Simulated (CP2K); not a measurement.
**Several settings converged on InSb (R3m, 2 atoms in the cell)**

```
InSb
1.0
    4.56831     0.00000     0.00000
    2.28415     3.95627     0.00000
    2.28415     1.31876     3.73001
In Sb
1 1
Direct
  0.00447   0.00447   0.00447
  0.25000   0.25000   0.25000
```

Base method: LDA (Pade form), GPW, DZVP-MOLOPT-SR-GTH basis, GTH-PADE potentials (GTH_POTENTIALS) in CP2K.

Base settings: CUTOFF = 500 Ry; REL_CUTOFF = 50 Ry; SMEAR/METHOD = FERMI_DIRAC; ELECTRONIC_TEMPERATURE = 116.05 K; KPOINTS/SCHEME = MONKHORST-PACK 3 3 3; XC_FUNCTIONAL = PADE; In/BASIS_SET = DZVP-MOLOPT-SR-GTH; In/POTENTIAL = GTH-PADE-q13; Sb/BASIS_SET = DZVP-MOLOPT-SR-GTH; Sb/POTENTIAL = GTH-PADE-q5.

**The setting basis**

Level: DFT LDA (Pade form), GPW, TZV2P-MOLOPT-SR-GTH basis, GTH-PADE potentials (GTH_POTENTIALS).

Moved along: In/BASIS_SET, Sb/BASIS_SET.

The second cell is the first with its lattice scaled by 0.98.

The mesh stays at the base's, so the ladder's end is converged at best in this setting alone.

The sets are ordered by size and need not be nested.

Only quantities that move along the ladder and can be compared are tabulated.

| basis (functions) | free energy less the last step's (meV/atom) | energy of the compressed cell less the first (meV/atom) | pressure (GPa) | largest difference of a force vector from the last step's (eV/Å) |
|---|---|---|---|---|
| SZV-MOLOPT-SR-GTH (13) | 286.32 | 45.14 | 2.62 | 0.102 |
| DZVP-MOLOPT-SR-GTH (38) | 18.11 | 42.65 | 1.77 | 0.006 |
| TZVP-MOLOPT-SR-GTH (51) | 4.67 | 41.93 | 1.73 | 0.001 |
| TZV2P-MOLOPT-SR-GTH (63) | 0.00 | 41.07 | 1.67 | 0.000 |

Coarsest basis (functions) that holds the free energy within 2 meV/atom: not settled: the last two steps still differ by 4.7 meV/atom, over half the tolerance, so the ladder does not show it.

State of the energy of the compressed cell less the first at the end of the ladder: still drifting one way, by 1.6 meV/atom over the last two steps, so the last step is no safe reference.

Coarsest basis (functions) that holds the forces within 0.02 eV/Å of the last step, with all finer ones: DZVP-MOLOPT-SR-GTH (38); the step before is off by 0.10 eV/Å.

**The setting rel cutoff**

The mesh stays at the base's, so the ladder's end is converged at best in this setting alone.

Only quantities that move along the ladder and can be compared are tabulated.

| REL_CUTOFF | largest difference of a force vector from the last step's (eV/Å) |
|---|---|
| 20 Ry | 0.013 |
| 30 Ry | 0.001 |
| 40 Ry | 0.000 |
| 100 Ry | 0.000 |

Coarsest REL_CUTOFF that holds the forces within 0.005 eV/Å of the last step, with all finer ones: 30 Ry; the step before is off by 0.013 eV/Å.

On the base run: the starting cell has typed, rounded lattice constants, without a prior relaxation at this level. Its lattice was rescaled by up to half a per cent. One atom was moved a little off its site on purpose. Values carry the incompleteness of an atom-centred basis. The run gives no clean gap (levels at the Fermi energy touch, overlap or are partly filled at this smearing), which alone does not show that the compound is a metal. Without a gap this mesh is coarse (it stands for a supercell whose shortest vector is 14 Å).

Left out of this page: 1 run of the series unsound by tests on forces, stress, charge or solver warnings; 2 runs of the series outside the window shown, repeating another row's setting, or not comparable.
